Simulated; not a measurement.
# Mg2Si: pressure series

The reference is Mg$_{2}$Si (space group Fm-3m, No. 225; a = 6.338 Å).

Cell and atoms are relaxed at each pressure.

Level of theory: r2SCAN, without spin-orbit coupling.

Candidates:
(a) pressure −1 GPa
(b) pressure 2.1 GPa
(c) pressure 15 GPa

Base values:

```
Item        Value
--------  -------
Band gap  0.45 eV
```

### Question
Order them by band gap, highest first.

### Answer
(a) pressure −1 GPa (0.47 eV), (b) pressure 2.1 GPa (0.41 eV), (c) pressure 15 GPa (0.20 eV)

Load acts through the strain it causes; cell and atoms are relaxed under it. No phonon test of stability was made. No other phases were tried under pressure. A zero or small gap of Mg2Si under pressure 15 GPa can be the functional's error rather than a property of the material.
